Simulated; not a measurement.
A computed series for ScF3: pressure series

The reference is ScF3 in the ReO3 type structure (space group Pm-3m, No. 221).

```yaml
crystal:
  lattice:
    - [4.02048, 0.00000, 0.00000]
    - [0.00000, 4.02048, 0.00000]
    - [0.00000, 0.00000, 4.02048]
  atoms:
    - { symbol: Sc, position: [0.00000, 0.00000, 0.00000] }
    - { symbol: F, position: [0.00000, 0.00000, 0.50000] }
    - { symbol: F, position: [0.50000, 0.00000, 0.00000] }
    - { symbol: F, position: [0.00000, 0.50000, 0.00000] }
```

The cell is relaxed at each pressure within the cubic Pm-3m symmetry, which fixes the atoms' positions and rules out tilts of the ScF6 octahedra.

All numbers come from PBEsol/PAW, scalar-relativistic without spin-orbit coupling.

```csv
P (GPa),V (Å³/atom)
-1.99,16.602
-0.99,16.418
1.50,16.004
2.99,15.780
4.99,15.505
7.49,15.193
9.99,14.911
```

A third-order Birch–Murnaghan fit to these points gives V₀ = 16.25 Å³/atom, B₀ = 97 GPa and B₀′ = 4.4. At pressure 10 GPa the volume is 91.8 % of V₀.

Between the base and pressure 10 GPa the gap moves from 6.26 eV to 6.70 eV, a mean slope of 43 meV/GPa.

Load acts through the strain it causes; cell and atoms are relaxed under it. Stability against distortions was not tested. Real ScF3 turns rhombohedral (R-3c) by octahedral tilts already at low pressure, so the compressed cells here describe a hypothetical cubic phase. Competing high-pressure phases were not computed. The base started in R32 and relaxed to Pm-3m at this level. All final runs are without spin polarisation.
